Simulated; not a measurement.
Consider this model of amorphous Al28O45Y2.

```yaml
crystal:
  lattice:
    - [9.41838, 0.01813, -0.02137]
    - [0.01813, 9.40457, 0.08154]
    - [-0.02137, 0.08154, 9.46449]
  atoms:
    - { symbol: Al, position: [0.41167, 0.98138, 0.21973] }
    - { symbol: Al, position: [0.11882, 0.27175, 0.60197] }
    - { symbol: Al, position: [0.16631, 0.04435, 0.06254] }
    - { symbol: Al, position: [0.68650, 0.83302, 0.00402] }
    - { symbol: Al, position: [0.18847, 0.30581, 0.92415] }
    - { symbol: Al, position: [0.92228, 0.12672, 0.88668] }
    - { symbol: Al, position: [0.37496, 0.32650, 0.18037] }
    - { symbol: Al, position: [0.74980, 0.16780, 0.48460] }
    - { symbol: Al, position: [0.56355, 0.51126, 0.98474] }
    - { symbol: Al, position: [0.65897, 0.29423, 0.77338] }
    - { symbol: Al, position: [0.42556, 0.09328, 0.51641] }
    - { symbol: Al, position: [0.13799, 0.03602, 0.40141] }
    - { symbol: Al, position: [0.91926, 0.69292, 0.22183] }
    - { symbol: Al, position: [0.27732, 0.53693, 0.42235] }
    - { symbol: Al, position: [0.16292, 0.01651, 0.73124] }
    - { symbol: Al, position: [0.52273, 0.68539, 0.27688] }
    - { symbol: Al, position: [0.90101, 0.51794, 0.45183] }
    - { symbol: Al, position: [0.46247, 0.82255, 0.69653] }
    - { symbol: Al, position: [0.57367, 0.38592, 0.43795] }
    - { symbol: Al, position: [0.46048, 0.52812, 0.70259] }
    - { symbol: Al, position: [0.68719, 0.98558, 0.74493] }
    - { symbol: Al, position: [0.10831, 0.56084, 0.68287] }
    - { symbol: Al, position: [0.65436, 0.18123, 0.03593] }
    - { symbol: Al, position: [0.71043, 0.97193, 0.25769] }
    - { symbol: Al, position: [0.90531, 0.86518, 0.52180] }
    - { symbol: Al, position: [0.75629, 0.64926, 0.73763] }
    - { symbol: Al, position: [0.98652, 0.77771, 0.92322] }
    - { symbol: Al, position: [0.41930, 0.01199, 0.91258] }
    - { symbol: O, position: [0.05827, 0.20819, 0.43208] }
    - { symbol: O, position: [0.80007, 0.84036, 0.67237] }
    - { symbol: O, position: [0.07944, 0.93116, 0.55641] }
    - { symbol: O, position: [0.56162, 0.67092, 0.08647] }
    - { symbol: O, position: [0.57271, 0.67573, 0.66271] }
    - { symbol: O, position: [0.26458, 0.13121, 0.89926] }
    - { symbol: O, position: [0.04988, 0.72197, 0.09446] }
    - { symbol: O, position: [0.92153, 0.71676, 0.40955] }
    - { symbol: O, position: [0.04554, 0.21184, 0.01621] }
    - { symbol: O, position: [0.40524, 0.54664, 0.88047] }
    - { symbol: O, position: [0.54901, 0.86906, 0.31109] }
    - { symbol: O, position: [0.53660, 0.97419, 0.61319] }
    - { symbol: O, position: [0.54468, 0.16143, 0.86674] }
    - { symbol: O, position: [0.24313, 0.41388, 0.07141] }
    - { symbol: O, position: [0.80781, 0.99956, 0.42278] }
    - { symbol: O, position: [0.10932, 0.67420, 0.82845] }
    - { symbol: O, position: [0.79051, 0.82621, 0.16760] }
    - { symbol: O, position: [0.54644, 0.35162, 0.09263] }
    - { symbol: O, position: [0.15601, 0.38946, 0.75631] }
    - { symbol: O, position: [0.32956, 0.65364, 0.27953] }
    - { symbol: O, position: [0.10218, 0.47418, 0.49561] }
    - { symbol: O, position: [0.31646, 0.90554, 0.06494] }
    - { symbol: O, position: [0.74318, 0.15571, 0.66924] }
    - { symbol: O, position: [0.02257, 0.15554, 0.72568] }
    - { symbol: O, position: [0.61049, 0.55971, 0.37970] }
    - { symbol: O, position: [0.30797, 0.59800, 0.60123] }
    - { symbol: O, position: [0.07277, 0.02346, 0.22651] }
    - { symbol: O, position: [0.78872, 0.26376, 0.92247] }
    - { symbol: O, position: [0.31165, 0.90053, 0.76977] }
    - { symbol: O, position: [0.78692, 0.35059, 0.45012] }
    - { symbol: O, position: [0.80856, 0.70903, 0.91344] }
    - { symbol: O, position: [0.53403, 0.37156, 0.62835] }
    - { symbol: O, position: [0.05645, 0.95650, 0.90662] }
    - { symbol: O, position: [0.56973, 0.00953, 0.09556] }
    - { symbol: O, position: [0.78400, 0.99343, 0.91501] }
    - { symbol: O, position: [0.27189, 0.15229, 0.60947] }
    - { symbol: O, position: [0.55751, 0.87155, 0.86075] }
    - { symbol: O, position: [0.32839, 0.14978, 0.16637] }
    - { symbol: O, position: [0.56627, 0.18714, 0.42240] }
    - { symbol: O, position: [0.76359, 0.15144, 0.19641] }
    - { symbol: O, position: [0.37841, 0.38525, 0.36216] }
    - { symbol: O, position: [0.32356, 0.99604, 0.39110] }
    - { symbol: O, position: [0.66624, 0.48421, 0.82977] }
    - { symbol: O, position: [0.90129, 0.56204, 0.64451] }
    - { symbol: O, position: [0.91970, 0.50417, 0.25552] }
    - { symbol: Y, position: [0.95656, 0.27012, 0.22712] }
    - { symbol: Y, position: [0.26588, 0.66309, 0.03439] }
```

Methods: PBE, scalar-relativistic without spin-orbit coupling; r2SCAN, scalar-relativistic without spin-orbit coupling; HSE06, scalar-relativistic without spin-orbit coupling. Neutral PBE cell, which sets geometry, pressure and energy: sampling: a 2×2×2 Γ-centred mesh; Fermi-Dirac width 0.02 eV; no spin polarisation. Exact exchange is cut at the faces of this 9 Å cell, which leaves hybrid gaps a finite-size error.

The cell was made by melting and quenching with the CHGNet potential and then relaxed with DFT. O atoms were pushed apart during the dynamics, to hinder bonds among them. The hot cell started wider than the set density and was brought back towards it in steps. It is the lowest in DFT energy of 2 quenches. It is a model cell: composition and starting density were chosen by hand, and all elements were melted together. No dispersion term was used. The simulated quench is rapid and tends to freeze in more defects than a deposited or slowly cooled glass has. Values belong to this one cell and scatter from quench to quench. The volume was held where the preparation left it and the shape relaxed.

Task: Give the pressure and the spacing of the highest filled and lowest empty levels.

Result: 
```yaml
Pressure on a 2×2×2 Γ-centred mesh: -0.69 GPa
Largest force and stress component on that mesh (the relaxation ran on the zone centre alone): 0.08 eV/Å and 0.8 GPa
Level gap on a 2×2×2 Γ-centred mesh (PBE): 3.52 eV
Level gap at the zone centre (PBE): 3.55 eV
Level gap at the zone centre (r2SCAN): 4.20 eV
Level gap at the zone centre (HSE06): 5.26 eV
Distance between the nearest levels spread over more than a fifth of the atoms or a third of the atoms of their main element (six at least) (PBE, zone centre): 4.01 eV
```

Task: At PBE and the zone centre, how localised are the states just below and above the Fermi level (participation number: the atoms over which a state spreads)?

Result: The highest filled state is spread over 4.7 atoms' worth, largest on O63, with weights by element (charge in smoothed Voronoi cells) O 0.96, Al 0.04, Y 0.00. The lowest empty state is spread over 59.5 atoms' worth, largest on Al14, with weights by element (charge in smoothed Voronoi cells) O 0.59, Al 0.38, Y 0.03.

At PBE the levels at the filled edge of the gap are localised (band-tail or defect states), and the nearest spread-out levels lie 4.0 eV apart at the zone centre.

Neighbours within Al-Al 2.66 Å, Al-O 2.46 Å, Al-Y 3.20 Å, O-O 1.58 Å, O-Y 2.82 Å, Y-Y 3.74 Å count as bonded. Two cations that share two anions don't count as bonded, nor two that share one unless they lie closer than Al-Al 2.59 Å, Al-Y 3.11 Å, Y-Y 3.64 Å.

Added carriers, by PBE, scalar-relativistic without spin-orbit coupling on the zone centre alone. Charged cells keep the cell fixed and stand in a uniform background, with no image correction, at a width of 0.01 eV; where the count is odd the moment is locked at 1 μB, unless the neutral cell bore moments. Each starts from the undistorted neutral geometry alone. PBE's self-interaction favours spread-out carriers, so it can miss traps that a hybrid finds.

Task: What happens at PBE when the cell takes an extra electron and the atoms relax?

Result: Relaxation lowers the charged cell by 0.03 eV. The largest moves are O41 0.04 Å, O53 0.03 Å, O49 0.03 Å, Al14 0.03 Å. The level that holds the added charge spreads over 55.6 atoms' worth, most on Al14 (weight 0.05): a carrier spread over the cell. No bond crosses its cut-off with a change of over 0.15 Å (metal-metal contacts aside). Made neutral again at that geometry, the cell lies +0.04 eV from the neutral start.

Task: What happens at PBE when the cell takes a hole and the atoms relax?

Result: Relaxation lowers the charged cell by 0.28 eV. The largest moves are O71 0.22 Å, O56 0.13 Å, Al23 0.13 Å, O33 0.13 Å. The level that was emptied spreads over 3.8 atoms' worth, most on O56 (weight 0.38): a localised (trapped) carrier, which neighbours of that atom can share. Bonds broken: Al20-O71. Made neutral again at that geometry, the cell lies +0.94 eV from the neutral start.
